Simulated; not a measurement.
Base system: Sb2Te3 in the Bi2Te3 type structure (space group R-3m, No. 166; a = 4.211 Å, c = 29.191 Å (hexagonal axes)).

Now apply this change: the cell is scaled by 1.0367 in all directions, atoms relaxed at fixed cell.

Levels (PAW, earlier PAW set): PBEsol-D3(BJ) (420 eV, spin-orbit coupling left out); r2SCAN (500 eV, scalar-relativistic without spin-orbit coupling); HSE06 (420 eV, no spin-orbit coupling).

At the geometry relaxed with PBEsol-D3(BJ), these levels gave the following band gaps, in shuffled order: (a) 0.16 eV, (b) 0.29 eV, (c) zero.

Problem. Match each gap to its level.

Solution. (a) r2SCAN; (b) HSE06; (c) PBEsol-D3(BJ).

Single points use the geometry relaxed with PBEsol-D3(BJ). The hybrid gap comes from the SCF mesh plus the semilocal run's edge points and a few special points and is an upper bound. Spin-orbit coupling, missing from the scalar runs, can matter with Sb and Te. The cells carry an imposed strain or load. Whether these cells are dynamically stable was not tested. All final runs are without spin polarisation. Gaps under 0.05 eV, about the width of the smearing, are given as zero. The zero or small gap of Sb2Te3 can change with the level of theory.
